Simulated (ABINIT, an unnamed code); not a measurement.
An ABINIT input for a self-consistent single point of MnAu (Pm-3m, 2 atoms in the cell) (DFT, LDA (PW92), plane waves, norm-conserving pseudopotentials (PseudoDojo nc-sr-04 LDA standard)):

```
# MnAu, PseudoDojo nc-sr-04 LDA standard
pp_dirpath "./"
pseudos "Mn.upf, Au.upf"
acell 3.2077600000 3.2077600000 3.2077600000 Angstrom
rprim
         1.0000000000    0.0000000000    0.0000000000
         0.0000000000    1.0000000000    0.0000000000
         0.0000000000    0.0000000000    1.0000000000
natom 2
ntypat 2
znucl 25 79
typat 1 2
xcart
         1.6038800000    1.6038800000    1.6038800000
         0.0000000000    0.0000000000    0.0000000000
      Angstrom
ecut 48
nsppol 2
spinat
      0 0 4
      0 0 0
occopt 3
tsmear 0.05 eV
nband 25
kptopt 1
ngkpt 10 10 10
nshiftk 1
shiftk 0 0 0
nstep 50
toldfe 1.0e-09
prtwf 0
prtden 0
enunit 2
```

### Question
Give the unnamed-code input for the same structure, mesh, smearing and functional.

### Answer
This is the input that was run; spellings and numerical settings could be chosen otherwise.

Unnamed-code input:
```yaml
crystal:
  lattice:
    - [3.207760, 0.000000, 0.000000]
    - [0.000000, 3.207760, 0.000000]
    - [0.000000, 0.000000, 3.207760]
  atoms:
    - { symbol: Mn, position: [0.500000, 0.500000, 0.500000], spin: 4.0 }
    - { symbol: Au, position: [0.000000, 0.000000, 0.000000] }
basis:
  ecutwfc: 420.0 eV
kpoints:
  mp_grid:
    grid: [10, 10, 10]
hamiltonian:
  xc: lda
  pseudopotentials:
    paw: { folder: ./paw }
    kind: paw
magnetization:
  spin_polarized: true
scf:
  occupations:
    method: fermi_dirac
    width: 0.05 eV
output:
  forces: true
  eigenvalues: true
  stress: true
```

Basis settings and potentials, where a program has them, do not carry over. This input uses DFT, LDA (PW92), plane waves, PAW files made with PBE. LDA parametrisations can differ slightly between programs. Both were run: pressure -11.02 GPa in ABINIT and -11.34 in the unnamed code; size of the net moment 2.04 μB/atom in ABINIT and 2.02 in the unnamed code. The unnamed code's pressure is the one without its finite-basis correction.

On ABINIT: the starting cell comes from a database of computed structures (which also holds hypothetical and non-ambient phases and stackings), without a prior relaxation at this level. With one magnetic atom in the cell only a parallel order is possible. With a pressure of about -11 GPa the cell is away from its equilibrium volume at this level.

On the unnamed code: the starting cell comes from a database of computed structures (which also holds hypothetical and non-ambient phases and stackings), without a prior relaxation at this level. With one magnetic atom in the cell only a parallel order is possible. With a pressure of about -11 GPa the cell is away from its equilibrium volume at this level.
